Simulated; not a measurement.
**How far PBE and PBEsol part for BaF2, biaxial strain −4.02 %, plane normal [001], relaxed out of plane**

The parent structure is BaF$_{2}$ in the fluorite structure (space group Fm-3m, No. 225; a = 6.2464 Å). Axes: x, y, z lie along the cube axes.

(Cell as relaxed with PBE.)

Levels (PAW): PBE (420 eV, spin-orbit coupling left out); PBEsol (420 eV, no SOC).

Each level relaxes its own structure.

| base | PBE | PBEsol |
|---|---|---|
| volume per atom | 20.31 Å³ | 19.27 Å³ |
| lattice parameter a | 6.246 Å | 6.137 Å |
| band gap | 6.73 eV | 6.83 eV |

One thing is altered: compressive biaxial strain of 4.02 % in the plane normal to [001], as in epitaxy on a mismatched substrate; the out-of-plane cell vector and the atoms relax.

| quantity | PBE | PBEsol |
|---|---|---|
| volume per atom | 19.39 Å³ | [?] |
| mean in-plane stress (compression positive) | +4.0 GPa | [?] |
| energy relative to the base (free energy F) | +20 meV/atom | [?] |

Q: What does PBEsol give?

A: 
- volume per atom, PBEsol: 18.44 Å³
- mean in-plane stress (compression positive), PBEsol: +4.2 GPa
- energy relative to the base (free energy F), PBEsol: +20 meV/atom

PBE's volume per atom lies 0.941 Å³ above PBEsol's (5.1 %); PBE's in-plane stress lies 0.2 GPa below PBEsol's; the two agree on the energy relative to the base. Neither level is exact; PBEsol is the comparison here, not a measurement.

Semilocal Kohn–Sham gaps tend to fall short of experiment. Stability against distortions was not tested.
